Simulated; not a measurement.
## What tensor shear ε_xy = +1.76 % does to Ba

Consider Ba in the bcc (W type) structure (space group Im-3m, No. 229; a = 5.0243 Å; relaxed with 0.1 eV smearing). Axes: x, y, z lie along the cube axes.

It is then changed as follows: tensor shear ε_xy = +1.76 % (engineering shear γ = 0.0352); the atoms relax in the strained cell.

Computed with PBE (PAW; 420 eV plane waves; no SOC), earlier PAW set. k-mesh 19×19×19 (Γ-centred); smearing 0.1 eV (Fermi–Dirac).

The volume per atom stays essentially unchanged (63.41 Å³ against 63.39 Å³) and the space group goes from Im-3m (No. 229) to Fmmm (No. 69). The shortest interatomic distance shrinks by 0.051 Å (4.351 Å → 4.300 Å) and the energy goes up by 2.5 meV/atom. The pressure (mean of the normal stresses, compression positive) remains 0.0 GPa and the band gap stays zero. The stress (xx, yy, zz, yz, xz, xy; compression positive) comes out as (0.0, 0.0, 0.0, 0.0, 0.0, -0.4) GPa.

Whether these cells are dynamically stable was not tested.
